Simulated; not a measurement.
Here is the system:

```yaml
crystal:
  lattice:
    - [0.00000, 2.15300, 2.24904]
    - [2.24904, 0.00000, 2.24904]
    - [2.24904, 2.15300, 0.00000]
  atoms:
    - { symbol: N, position: [0.75000, 0.75000, 0.75000] }
    - { symbol: Ga, position: [0.00000, 0.00000, 0.00000] }
```

No spin polarisation.

All numbers come from plane-wave PAW DFT at the PBEsol level (unnamed code 420 eV), no SOC. Settings: 13×13×13 k-points, 0.05 eV Fermi–Dirac smearing.

Question: Predict the electron mass and stress.

Answer: The electron mass is 0.17 mₑ along y, 0.18 mₑ across (at Γ) and the stress (xx, yy, zz, yz, xz, xy; compression positive) is (7.34, 11.95, 7.34, 0.00, 0.00, 0.00) GPa.

The levels and masses belong to the bands next to the band gap. The cells carry an imposed strain or load. Effective masses come from finite differences of ±0.01 Å⁻¹. No phonon test of stability was made. The cell was made from GaN in the zinc blende structure (space group F-43m, No. 216) by this change: uniaxial strain ε_yy = −4.27 %. This is not the structure that GaN has at room temperature and ambient pressure.
